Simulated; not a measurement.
The parent structure is BeTe in the zinc blende structure (space group F-43m, No. 216; a = 5.6635 Å). Axes: x, y, z lie along the cube axes.

Computed with PBE, PAW, 420 eV (scalar-relativistic without spin-orbit coupling).

One thing is altered: the cell is stretched by 1.00 % along z with no lateral relaxation, atoms relaxed at fixed cell.

Question: Predict the stress tensor and what it implies for the stiffness.

Answer: Stress of the strained cell less that of the base (GPa, compression positive):
```
  -0.35    0.00    0.00
   0.00   -0.35    0.00
   0.00    0.00   -0.95
```

Then −Δσ_ii/ε with ε = 0.0100 gives relaxed-ion elastic constants: C33 ≈ 95 GPa, C13 ≈ 35 GPa and C23 ≈ 35 GPa.

Whether these cells are dynamically stable was not tested.
